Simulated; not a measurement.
Consider InAs in the zinc blende structure (space group F-43m, No. 216; a = 6.0873 Å). Axes: x, y, z lie along the cube axes.

All numbers come from PBEsol/PAW, no SOC.

The change: tensor shear ε_xy = +0.86 % (engineering shear γ = 0.0172), atoms relaxed at fixed cell.

Task: How does this affect the valley order and energy relative to the base?

Result: The valley order (the lowest conduction-band minima on the path, energy above the VBM, named in the base's zone) comes out as Γ 0.04 eV; L along [1-11] 0.75 eV; L along [11-1] 0.89 eV; X along [001] 1.43 eV; the energy goes up by 0.9 meV/atom. At this level the unstrained crystal has no gap, and its s-like Γ level lies below the threefold p-like valence top, unlike in real InAs, which is a semiconductor. The Γ entry is therefore a p-like level split off by the shear, not the usual s-like conduction valley.

The cells carry an imposed strain or load. Stability against distortions was not tested. All final runs are without spin polarisation.
